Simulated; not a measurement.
Ag: alloy series

Take Ag in the fcc (Cu type) structure (space group Fm-3m, No. 225; a = 4.149 Å) as the base.

The other end (x = 1) is Cu in the fcc (Cu type) structure (space group Fm-3m, No. 225): 11.96 Å³/atom, gap zero.

Cu replaces a fraction x of Ag; each row is one arrangement (x, atoms in the cell, starting space group or random), fully relaxed.

The values are results of PBE (plane waves to 420 eV, PAW, spin-orbit coupling left out), not measurements.

Notes on the quantities. mixing energy: to 0.01 eV only: unlike meshes or grids; deviation of the volume from the linear: Vegard-type) interpolation.

| variant | mixing energy | shortest interatomic distance | deviation of the volume from the linear |
|---|---|---|---|
| base | – | 2.933 Å | – |
| x(Cu) = 0.25, 4 atoms, Cmmm | +0.08 eV/atom | 2.852 Å | [?] |
| x(Cu) = 0.75, 4 atoms, P4/mmm | +0.07 eV/atom | [?] | [?] |
| x(Cu) = 0.75, 4 atoms, Pmmm | +0.08 eV/atom | 2.506 Å | +0.5 % |

Question: Some entries are withheld; estimate them.

Answer: 
- x(Cu) = 0.25, 4 atoms, Cmmm, deviation of the volume from the linear: +0.7 %
- x(Cu) = 0.75, 4 atoms, P4/mmm, shortest interatomic distance: 2.523 Å
- x(Cu) = 0.75, 4 atoms, P4/mmm, deviation of the volume from the linear: +0.4 %

These are small ordered cells, not random alloys; other orderings at the same x differ. Stability against distortions was not tested. All final runs are without spin polarisation.

The program is a quantum-chemistry and plane-wave code.
